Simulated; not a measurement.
# FeS2: pressure series

Base system: FeS$_{2}$ (space group Pa-3, No. 205; a = 5.404 Å; non-magnetic).

Cell and atoms are relaxed at each pressure.

Computed with PBE, no spin-orbit coupling, earlier PAW set.

Notes on the quantities. enthalpy: H = E + PV relative to the base's energy.

```csv
change,smallest direct gap,lattice parameter a,enthalpy
base,0.44 eV,540.4 pm,–
pressure −2 GPa,0.45 eV,542.7 pm,-0.17 eV/atom
pressure −1 GPa,0.45 eV,541.5 pm,-0.08 eV/atom
pressure 0.9 GPa,0.43 eV,539.3 pm,+0.07 eV/atom
pressure 2.1 GPa,0.43 eV,?,+0.17 eV/atom
pressure 4.5 GPa,0.41 eV,535.5 pm,+0.36 eV/atom
pressure 9 GPa,0.40 eV,531.3 pm,+0.72 eV/atom
pressure 15 GPa,0.38 eV,526.3 pm,+1.18 eV/atom
pressure 22.5 GPa,0.35 eV,520.8 pm,+1.74 eV/atom
pressure 30 GPa,0.33 eV,516.1 pm,+2.28 eV/atom
```

### Question
What belongs in the blanks?

### Answer

- pressure 2.1 GPa, lattice parameter a: 538.0 pm

Load acts through the strain it causes; cell and atoms are relaxed under it. Stability against distortions was not tested. No other phases were tried under pressure. Starting moments died away, wholly or in part, for the base; another magnetic solution may exist. All final runs are without spin polarisation. The zero or small gap of FeS2 under pressure 22.5 GPa and FeS2 under pressure 30 GPa can change with the level of theory.
